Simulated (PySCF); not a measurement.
PySCF 2.14.0, M06-L/def2-svpd, df: In(OH)3(MeCN) (CC#N.[OH][In]([OH])[OH]), 13 atoms. The geometry is a generated start, not checked to be a minimum at this level.

* **task**: energy and gradient
* **method**: m06-l
* **basis**: def2-svpd
* **two-electron scheme**: density fitting
* **mol.max_memory**: 7000 MB
* **mf.init_guess**: minao (default)
* **mf.DIIS**: CDIIS (default)
* **mf.diis_space**: 8 (default)
* **mf.conv_tol**: 1e-09 (default)
* **effective core potentials**: those of the basis set, past Kr
* **basis functions (reference run)**: 209
* **grid points (reference run)**: 1087696

```xyz
13

In     1.6434     0.1801    -0.9294
O      2.4815     1.6961    -0.0605
H      2.9224     1.3671     0.7245
O      1.9938    -1.5417    -0.0648
H      2.4506    -2.1477    -0.6426
O      1.1202     0.0798    -2.8002
H      0.8069    -0.8018    -2.9931
C     -2.6475     0.1495     1.3802
C     -1.4362     0.2796     0.6368
N     -0.4677     0.3953     0.0407
H     -2.8831    -0.9082     1.4996
H     -3.4589     0.6450     0.8456
H     -2.5254     0.6071     2.3631
```

Differences are taken against the run with mf.grids.level = 8; no run here is proven converged. One run each, on a shared machine, so no times are given.

Measured:

```csv
setting,grid points,energy against the reference,difference in forces (largest component)
the reference,1087696,—,—
mf.grids.level = 6,649976,−0.017 meV/atom,2.4 meV/Å
mf.grids.level = 5,445576,−0.018 meV/atom,5.4 meV/Å
mf.grids.level = 4,296248,−0.084 meV/atom,6.2 meV/Å
mf.grids.level = 2,113312,−0.26 meV/atom,23 meV/Å
mf.grids.level = 1,53944,−1.8 meV/atom,120 meV/Å
mf.grids.level = 0,13024,−47 meV/atom,1700 meV/Å
```

Estimate the difference from the reference for mf.grids.level = 3 (default).

grid points: 165112; energy against the reference: −0.15 meV/atom; difference in forces (largest component): 13 meV/Å. Total energies are compared; such shifts often cancel in part in energy differences. The gradients leave out the derivatives of the grid weights.
